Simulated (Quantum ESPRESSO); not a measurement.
**Refining one setting for Ba3SbP (P1, 5 atoms in the cell)**

```
CELL_PARAMETERS angstrom
      6.11318     0.00000     0.00000
      0.00000     6.11318     0.00000
      0.00000     0.00000     6.11318
ATOMIC_POSITIONS crystal
  Ba 0.99420 0.50090 0.50133
  Ba 0.50021 0.00949 0.49832
  Ba 0.49597 0.50006 0.00595
  Sb 0.00361 0.99396 0.00126
  P  0.50601 0.49559 0.49314
```

Method: LDA (PZ), GBRV 1.5 ultrasoft (LDA) pseudopotentials (plane waves; Quantum ESPRESSO).

The starting cell comes from a database of computed structures (which also holds hypothetical and non-ambient phases and stackings), without a prior relaxation at this level. Its atoms were displaced at random from the sites of space group no. 221. Spin-orbit coupling is off.

Held fixed: ecutwfc = 40 Ry; ecutrho = 200 Ry; occupations = smearing; smearing = gaussian; degauss = 0.00147 Ry; potentials = {Ba: ba_lda_v1.uspp.F.UPF, Sb: sb_lda_v1.4.uspp.F.UPF, P: p_lda_v1.5.uspp.F.UPF}; conv_thr = 1e-09 Ry.

One setting was refined from run 1 to run 5; energies are per atom, relative to the last run.

| run | ΔF (meV/atom) | pressure (GPa) | largest force (eV/Å) | gap on the mesh (eV) | k-points | plane waves |
|---|---|---|---|---|---|---|
| 1 | 2080.8 | 8.66 | 2.555 | – | 1 | 6619 |
| 2 | 125.3 | -1.67 | 0.373 | 0.166 | 8 | 6704 |
| 3 | 13.8 | -2.20 | 0.426 | 0.219 | 14 | 6619 |
| 4 | 2.1 | -2.25 | 0.442 | 0.227 | 36 | 6704 |
| 5 | 0.00 | -2.26 | 0.447 | 0.228 | 63 | 6619 |

### Question
The k-mesh was refined. Which Γ-centred n × n × n mesh did each run use, if only time reversal reduces the number of k-points?

### Answer
K_POINTS, from run 1 to run 5: automatic 1 1 1 0 0 0, automatic 2 2 2 0 0 0, automatic 3 3 3 0 0 0, automatic 4 4 4 0 0 0, automatic 5 5 5 0 0 0.
